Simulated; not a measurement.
A computed series for GaSb: pressure series

The parent structure is GaSb in the zinc blende structure (space group F-43m, No. 216).

Space group F-43m (No. 216); a = b = c = 6.111 Å, α = β = γ = 90.00°

```tsv
atom	site	symmetry	x	y	z
Ga	4a	-43m	0.0000	0.0000	0.0000
Sb	4d	-43m	0.7500	0.7500	0.7500
```
(The calculation used a cell of 2 atoms; values per cell refer to that cell.)

Cell and atoms are relaxed at each pressure.

All numbers come from PBEsol (PAW; 420 eV plane waves; no spin-orbit coupling).

Candidates:
(a) pressure 2.1 GPa
(b) pressure 30 GPa
(c) pressure 4.5 GPa
(d) pressure 15 GPa

Base values:

Band gap: zero

Order them by band gap, highest first.

(c) pressure 4.5 GPa (0.51 eV), (d) pressure 15 GPa (0.48 eV), (a) pressure 2.1 GPa (0.27 eV), (b) pressure 30 GPa (0.22 eV)

Spin-orbit coupling, missing from the scalar runs, can matter with Sb. Load acts through the strain it causes; cell and atoms are relaxed under it. Whether these cells are dynamically stable was not tested. Tetrahedral semiconductors of this kind turn to denser phases somewhere between about 1 and 50 GPa; those were not computed, so compressed cells here can lie past the real transition. The final runs are not spin-polarised. A zero or small gap of GaSb can be the functional's error rather than a property of the material.
